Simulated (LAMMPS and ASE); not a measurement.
Interatomic potentials scored against PBE on 5 thermal frames of Ge melt or glass, 64 atoms, from DFT MD at 300 K and 0 GPa (started from the quench; by its diffusion the run was neither plainly solid nor liquid).

Reference: DFT, PBE, plane waves, the unnamed code's default PAW set, run with the unnamed code at one k-point, whose own sampling error enters the misses (most for metals); rms force 0.47 eV/Å, static pressure 0.8 GPa, which carries the basis error of a finite cutoff. Potentials ran in LAMMPS and ASE. The MPtrj networks were trained on PBE and PBE+U, and their training set holds relaxations of crystals, many of these compositions among them. Potentials trained on another functional, or fitted to measurement, also carry the gap between that and the reference.

- SevenNet-0: SevenNet-0, trained on MPtrj
- SNAP Ge_Zuo_JPCA2020.quadratic.snap: classical MD, LAMMPS pair style snap, file Ge_Zuo_JPCA2020.quadratic.snap
- fitted Lennard-Jones: Lennard-Jones 12-6 pair potential, with sigma and epsilon fitted to these very forces
- Ge.tersoff: classical MD, LAMMPS pair style tersoff, file Ge.tersoff
- SNAP Ge_Zuo_JPCA2020.snap: classical MD, LAMMPS pair style snap, file Ge_Zuo_JPCA2020.snap
- CHGNet 0.3.0: CHGNet 0.3.0, trained on MPtrj (PBE and PBE+U)
- SiCGe.tersoff-Si(D)-Ge: classical MD, LAMMPS pair style tersoff, file SiCGe.tersoff (SiCGe.tersoff-Si(D)-Ge)
- SevenNet-l3i5: SevenNet-l3i5, trained on MPtrj
- CHGNet r2SCAN: CHGNet transfer-learned on r2SCAN data

Problem. Order SevenNet-0, SNAP Ge_Zuo_JPCA2020.quadratic.snap, fitted Lennard-Jones, Ge.tersoff, SNAP Ge_Zuo_JPCA2020.snap by force error, lowest first.

Solution. SevenNet-0 (0.19 eV/Å), SNAP Ge_Zuo_JPCA2020.quadratic.snap (0.30 eV/Å), fitted Lennard-Jones (0.32 eV/Å), SNAP Ge_Zuo_JPCA2020.snap (0.40 eV/Å), Ge.tersoff (1.3 eV/Å)
